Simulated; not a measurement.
## TlBr: response to strain

Start from TlBr in the CsCl type structure (space group Pm-3m, No. 221; a = 3.915 Å). Axes: x, y, z lie along the cube axes.

Strains are applied to the cell and any free atomic positions relax.

All numbers come from PBEsol (plane waves to 420 eV, PAW, no spin-orbit coupling).

Notes on the quantities. energy relative to the base: free energy F.

| case | shortest interatomic distance | band gap | energy relative to the base |
|---|---|---|---|
| base | 3.390 Å | 1.59 eV | 0 meV/atom |
| tensor shear ε_xy = +0.29 % | 3.384 Å | 1.59 eV | 0.0 meV/atom |
| tensor shear ε_xy = +0.86 % | … | 1.58 eV | +0.3 meV/atom |
| tensor shear ε_xy = +2.00 % | 3.345 Å | 1.57 eV | +1.5 meV/atom |
| tensor shear ε_xy = +1.71 % | … | 1.57 eV | … |
| tensor shear ε_xy = +0.57 % | 3.377 Å | 1.59 eV | +0.1 meV/atom |
| tensor shear ε_xy = +1.43 % | 3.358 Å | 1.58 eV | … |
| tensor shear ε_xy = +1.14 % | 3.364 Å | 1.58 eV | +0.5 meV/atom |

Task: What belongs in the blanks?

Result: 
- tensor shear ε_xy = +0.86 %, shortest interatomic distance: 3.371 Å
- tensor shear ε_xy = +1.71 %, shortest interatomic distance: 3.352 Å
- tensor shear ε_xy = +1.71 %, energy relative to the base: +1.1 meV/atom
- tensor shear ε_xy = +1.43 %, energy relative to the base: +0.8 meV/atom

With Tl present, leaving out spin-orbit coupling can change the band edges. Stability against distortions was not tested.

The program is a code for electronic structure.
